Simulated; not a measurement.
Adsorption energy and surface dipole of H on the 1x1 (111) surface of fcc Ag, one in a 2x2 cell, started at the site 'bridge Ag-Ag (span 2.9 Å)', worked from the runs' numbers; total energies count from the potentials' own zero.

Method: PBE (plane waves to 420 eV, PAW).

Slab: 17 atoms, 7.1 Å thick at the start under the adsorbate (thin: gaps and levels are the slab's own); k 6x6x1, smearing 0.1 eV, dipole-corrected; 8 atoms held, the rest relaxed; symmetry of the start imposed; no spin, no spin-orbit, no U, no dispersion correction. At the end it is bonded to 3 Ag. In PBE it is, or lies within 0.03 eV of, the lowest of the starts that converged.

```
quantity                                                             value
----------------------------------------------------------  --------------
slab with the adsorbate                                     -121461.726 eV
clean slab, same cell and mesh                              -121446.106 eV
reference, ½ H2(g)                                              -15.872 eV
area of the cell                                                  29.81 Å²
change of the step from the bottom to the top vacuum level        0.083 eV
```

Task: What is the adsorption energy against this reference?

Result: E(slab + adsorbate) − E(slab) − E(reference) = 0.25 eV, so in this state the adsorbate is less stable than in the reference, at a coverage of 3.35 a nm².
